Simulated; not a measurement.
The parent structure is V2AsC (space group P6_3/mmc, No. 194; a cell from a computed database, its experimental status unchecked).

```
V2AsC
1.0
    3.06958     0.00000     0.00000
   -1.53479     2.65833     0.00000
    0.00000     0.00000    11.29657
V As C
4 2 2
Direct
  0.66667   0.33333   0.59136
  0.33333   0.66667   0.40864
  0.33333   0.66667   0.09136
  0.66667   0.33333   0.90864
  0.66667   0.33333   0.25000
  0.33333   0.66667   0.75000
  0.00000   0.00000   0.50000
  0.00000   0.00000   0.00000
```

Computed with PBEsol (PAW; 420 eV plane waves; no spin-orbit coupling).

One change was made to it. Results:

```
quantity             base     after
---------------  --------  --------
volume per atom  11.52 Å³  11.05 Å³
c/a ratio           3.680     3.693
```

Problem. What was done to the base?
A. pressure 1.5 GPa
B. pressure −1 GPa
C. pressure 10 GPa
D. pressure 3 GPa
E. pressure −2 GPa

Solution. C, pressure 10 GPa. For comparison, the volume per atom in the other runs: pressure 1.5 GPa gives 11.45 Å³; pressure 3 GPa gives 11.37 Å³; pressure −1 GPa gives 11.58 Å³; pressure −2 GPa gives 11.63 Å³.

Load acts through the strain it causes; cell and atoms are relaxed under it. Stability against distortions was not tested. No other phases were tried under pressure. Starting moments died away, wholly or in part, for the base; another magnetic solution may exist. All final runs are without spin polarisation.
